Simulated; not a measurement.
Take MgS in the rock salt structure (space group Fm-3m, No. 225; a = 5.1551 Å) as the base. Axes: x, y, z lie along the cube axes.

Now apply this change: biaxial strain +0.36 %, plane normal [001], relaxed out of plane (Cartesian); in-plane vectors clamped, the third vector and the atoms free.

Levels (PAW): PBE-D3(BJ) (420 eV, scalar-relativistic without spin-orbit coupling); HSE06 (420 eV, without spin-orbit coupling).

The geometry is relaxed with PBE-D3(BJ).

| Property | Value |
|---|---|
| PBE-D3(BJ) band gap | 2.81 eV |

Problem. Predict the band gap from HSE06.

Solution. The band gap goes up by 1.02 eV, from 2.81 eV to 3.83 eV.

Single points use the geometry relaxed with PBE-D3(BJ). HSE06 was sampled on its mesh, a few special points and the semilocal edge points, so its gap is an upper bound. Stability against distortions was not tested. The base started in Pnma and relaxed to Fm-3m at this level.
